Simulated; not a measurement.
Unnamed-code run on BaSrO₂ (P4/mmm, 4 atoms in the cell): self-consistent single point.

Method: PBE0, default PAW files made with PBE (plane waves; the unnamed code).

```
BaSrO2
1.0
    3.84762     0.00000     0.00000
    0.00000     3.84762     0.00000
    0.00000     0.00000     5.43594
Ba Sr O
1 1 2
Direct
  0.50000   0.50000   0.50000
  0.00000   0.00000   0.00000
  0.50000   0.50000   0.00000
  0.00000   0.00000   0.50000
```

Reference input (self-consistent single point, DFT, PBE0, plane waves, default PAW files made with PBE): basis.ecutwfc = 30.9 Ry; kpoints.mp_grid.grid = 5 5 3; hamiltonian.xc = pbe0; hamiltonian.pseudopotentials = {kind: paw} (the program's default PAW files); scf.occupations.method = fixed. This run's input differs from it in these lines:

Unnamed-code input:
```diff
@@ -15,3 +15,3 @@
   mp_grid:
-    grid: [5, 5, 3]
+    grid: [6, 6, 4]
 hamiltonian:
```

The program printed (abridged):

```
   [... inner SCF lines left out ...]
SCF 1 stopped early in 3 iterations: F = -10633.989143 eV  dr2 = 1.55e-4
Functional: x = 0.75 pbe(κ = 0.804, μ = 0.2195149727645171) + 0.25 exact, c = pbe(β = 0.06672455060314922)
Exchange kernel: α = 0.2500, full range, Wigner–Seitz truncation, v(0) = 17543.7321 eV·Å³, q-mesh 6×6×4, nearest image of the exchange supercell L = 21.74 Å, …
SCF 2 stopped early in 7 iterations: F = -10639.819448 eV  dr2 = 6.25e-6
hybrid outer 1: dexx = +1.879e-2 eV, tail = 3.32e-5 eV
Exchange kernel: α = 0.2500, full range, Wigner–Seitz truncation, v(0) = 17543.7321 eV·Å³, q-mesh 6×6×4, nearest image of the exchange supercell L = 21.74 Å, …
SCF 3 converged in 4 iterations: F = -10639.819436 eV  dr2 = 4.95e-9
hybrid outer 2: dexx = +8.444e-7 eV, tail = 2.31e-8 eV, Δε = 2.71e-3 eV (about 8.29e-5 eV left of the loop's levels)
the search or the solves at the SCF's close seem to have found levels that the self-consistency loop had missed (the run counts 1) …
hybrid SCF converged: 2 outer / 11 inner (+3 warm-up), last move |dexx| = 8.44e-7 eV, tail = 2.31e-8 eV
Stability not checked (fock_operator)
Free energy (F): -10639.819436 eV
Frozen-core exchange: fock
Internal energy: -10639.819436 eV  (E = F + TS)
E sigma→0 (E₀):  -10639.819436 eV
Fermi energy:    6.652263 eV
--- Forces (eV/Å), atoms counted from 1 ---
  atom   1  Ba     0.00000000    -0.00000000     0.00000000
   [... zero for the other atoms too ...]
--- Stress (GPa, compression-positive) ---
       -3.259912       0.000000       0.000000
        0.000000      -3.259912       0.000000
        0.000000       0.000000      -3.279375
  P = ⅓ Tr σ = -3.2664 GPa (-32.664 kbar)
  The stress holds the Pulay correction. Without it, at fixed plane waves, as pw.x and ABINIT print it: P = -3.4807 GPa
```

The run converged, with 14 iterations in all over 3 SCF loops. Against the reference run the free energy hardly moves (within 1 meV/atom), the pressure moves little (-3.25 to -3.27 GPa) and the gap on the mesh goes from 4.492 to 4.431 eV.

The starting cell comes from a database of computed structures (which also holds hypothetical and non-ambient phases and stackings), without a prior relaxation at this level. Its lattice was rescaled by a random factor within 2.5 % of one. With a pressure of about -3 GPa the cell is away from its equilibrium volume at this level. The unnamed code's pressure includes its estimate of the finite-basis (Pulay) stress.

Cost on one core of a shared machine: roughly 90 s.
